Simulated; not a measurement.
```xyz
36
Lattice="3.0971 0.0000 0.0000 0.0000 4.3798 0.0000 0.0000 0.0000 29.1023" Properties=species:S:1:pos:R:3 pbc="T T T"
Al     0.0000    -0.0144    -0.0086
N      1.5485     1.0629     0.0145
Al     1.5485     2.1726     1.5546
N      0.0000     3.2681     1.5474
Al     0.0000    -0.0199     3.1097
N      1.5485     1.0794     3.1139
Al     1.5485     2.1700     4.6745
N      0.0000     3.2693     4.6703
Al     0.0000    -0.0173     6.2296
N      1.5485     1.0782     6.2367
Al     1.5485     2.1755     7.7928
N      0.0000     3.2528     7.7697
Ga     0.0000    -0.0177     9.3936
N      1.5485     1.1409     9.3746
Ga     1.5485     2.1725    11.0356
N      0.0000     3.3176    11.0409
Ga     0.0000    -0.0145    12.6850
N      1.5485     1.1273    12.6832
Ga     1.5485     2.1759    14.3290
N      0.0000     3.3170    14.3302
Ga     0.0000    -0.0140    15.9753
N      1.5485     1.1272    15.9747
Ga     1.5485     2.1759    17.6203
N      0.0000     3.3170    17.6207
Ga     0.0000    -0.0140    19.2662
N      1.5485     1.1271    19.2658
Ga     1.5485     2.1759    20.9111
N      0.0000     3.3171    20.9118
Ga     0.0000    -0.0140    22.5575
N      1.5485     1.1271    22.5563
Ga     1.5485     2.1754    24.2015
N      0.0000     3.3171    24.2033
Ga     0.0000    -0.0174    25.8509
N      1.5485     1.1277    25.8455
Ga     1.5485     2.1722    27.4929
N      0.0000     3.3308    27.5118
```

Levels used, each named beside its values: PBE (plane waves to 420 eV, PAW); r2SCAN (plane waves to 500 eV, PAW); HSE06 (plane waves to 420 eV, PAW). Geometries and values that name no level are of the first. Spin–orbit coupling is left out; PBE gaps are too small against experiment. Its k-point mesh 8×6×1, Fermi–Dirac width 0.01 eV. HSE06 ran on meshes of its own (6×5×6); its edges and gaps are taken over the mesh and over extra points off it, mostly where PBE has its edges.

Task: This cell holds two materials in layers. Name them, and give its gap and band alignment.

Result: A (110) superlattice of 6 layers of AlN and 12 of GaN (both in the zinc blende type), in-plane lattice that of SiC; the cell holds Al6N18Ga12 (AlN and GaN held in this type, which need not be the stable form). Offsets are the edge of GaN less that of AlN.
- strain of bulk AlN held on this lattice, in plane and along the normal = -0.53 %, then +0.26 %
- strain of bulk GaN held on this lattice, in plane and along the normal = -3.71 %, then +2.31 %
- PBE gap of the superlattice over the mesh and listed points off it = 1.89 eV
- r2SCAN gap of the superlattice over the mesh and listed points off it = 2.32 eV
- valence offset, GaN less AlN (PBE) = +0.99 eV
- conduction offset, GaN less AlN (PBE) = -0.66 eV
- alignment (PBE) = type I (straddling)
- valence offset, GaN less AlN (HSE06 edges on the PBE line-up) = +1.08 eV
- conduction offset, GaN less AlN (HSE06 edges on the PBE line-up) = -0.53 eV
- alignment (HSE06 edges on the PBE line-up) = type I (straddling)
- valence offset (r2SCAN) = +1.05 eV
- conduction offset (r2SCAN) = -0.79 eV
- alignment (r2SCAN) = type I (straddling)
